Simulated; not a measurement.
Worked calculations on one periodic cell of amorphous Si30N41B: Si30N41B, 72 atoms, volume 812.1 Å³, made by a melt-quench on the CHGNet potential and relaxed with DFT. N atoms were pushed apart under 1.9 Å during the dynamics, to hinder bonds among them. It is a model cell: composition and starting density were chosen by hand, and all elements were melted together. Cycles of charging were run to anneal it. These are PBE, scalar-relativistic without spin-orbit coupling (plane waves to 420 eV, PAW) values and carry that method's errors. Sampling: a 2×2×2 Γ-centred mesh; Fermi-Dirac width 0.02 eV; no spin polarisation. Its volume was held where the quench left it, its shape was free, and it stands at a mean pressure of -3.2 GPa with stress components up to 3.2 GPa; the relaxation ran on the zone centre alone. Its density went from a set 2.92 to 2.92 g/cm³. The cell is small and was quenched far faster than a real film, so it is one sample of the glass.

**Question.** Count formal charges (Si +4, N -3, B +3). What does the count lead one to expect at the Fermi level, and what does the calculation give?

**Answer.** 30 × (+4) + 41 × (-3) + 1 × (+3) = 0. The charges balance, so the anion-derived valence states can be full and a gap can open. On this mesh the highest filled and lowest empty level lie 2.27 eV apart, the PBE gap of this cell, with a localised state at one edge or both.

Four energies for a hole at PBE on the zone centre alone (charged cells in a uniform background, spin-polarised): neutral at the neutral geometry -35023.720 eV; charged at the neutral geometry -35030.932 eV; charged and relaxed -35031.161 eV; neutral at the charged geometry -35022.927 eV.

**Question.** Find the two relaxation energies and their sum, the reorganisation energy.

**Answer.** On charging: -35030.932 − (-35031.161) = 0.229 eV. On discharging: -35022.927 − (-35023.720) = 0.793 eV. The sum is 1.022 eV. The carrier's level spreads over 4 of the 72 atoms' worth, so it counts as localised, most on one N atom with neighbours Si 1.75 Å, Si 1.80 Å, Si 1.81 Å (neutral geometry). The values are uncorrected: the image energy of a point charge in this cell, 2.84 × 14.40 / (2 × 9.3) = 2.2 eV before screening, is screened by electrons alone at the fixed geometry and by ions too after relaxing, and the carrier can be spread before it relaxes, so the charging term can be off by up to that value times 1/ε∞, some tenths of an eV. The discharging term compares two neutral cells and holds no image energy, though its geometry was relaxed in the charged cell. PBE's self-interaction favours spread-out carriers, so a hybrid can localise more.
